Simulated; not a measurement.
For cubic perovskite CsPbF₃, PBE (PAW) gives:

```
Quantity                   Result
-------------------  ------------
lattice parameter a       4.906 Å
bulk modulus B0          38.9 GPa
cohesive energy      3.94 eV/atom
```

Question: What does HSE06 (PAW) give for the same quantities?

Answer: 
- lattice constant a: 4.867 Å (drops by 0.8 %)
- bulk modulus: 41.8 GPa (rises by 7.5 %)
- cohesive energy: 3.71 eV/atom (falls by 0.23 eV/atom)

Changes are worked out from the printed values.

Unless a cell is named, each level is at its own relaxed cell (PBE 23.62, HSE06 23.06 Å³/atom).

Levels without +SOC leave out spin–orbit coupling, which shifts energies and cells of such heavy elements.

Caveats: the relaxation could not lower the start's symmetry, so the cell can be a saddle point above a distorted one (PBE, HSE06). The program's density-functional and Hartree–Fock values are scalar-relativistic unless marked +SOC, with PAW data made under PBE.
